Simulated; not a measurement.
The parent structure is CdSe in the zinc blende structure (space group F-43m, No. 216).

```
CELL_PARAMETERS angstrom
      0.00000     3.04091     3.04091
      3.04091     0.00000     3.04091
      3.04091     3.04091     0.00000
ATOMIC_POSITIONS crystal
  Se 0.75000 0.75000 0.75000
  Cd 0.00000 0.00000 0.00000
```

Cartesian axes are those of the cell as printed.

Computed with DFT with PBEsol, PAW potentials and a 420 eV plane-wave cutoff, no spin-orbit coupling.

Base values:

The gap character is direct at Γ.

One thing is altered: the symmetric strain tensor [-0.0070 0.0066 -0.0075; 0.0066 -0.0089 -0.0092; -0.0075 -0.0092 0.0097], atoms relaxed at fixed cell.

Task: What happens to the gap character?

Result: The gap character remains direct at Γ.

Task: What does the calculation give for the energy relative to the base after the change?

Result: The energy goes up by 2.0 meV/atom.

No phonon test of stability was made. k-point labels follow each cell's own Brillouin zone.
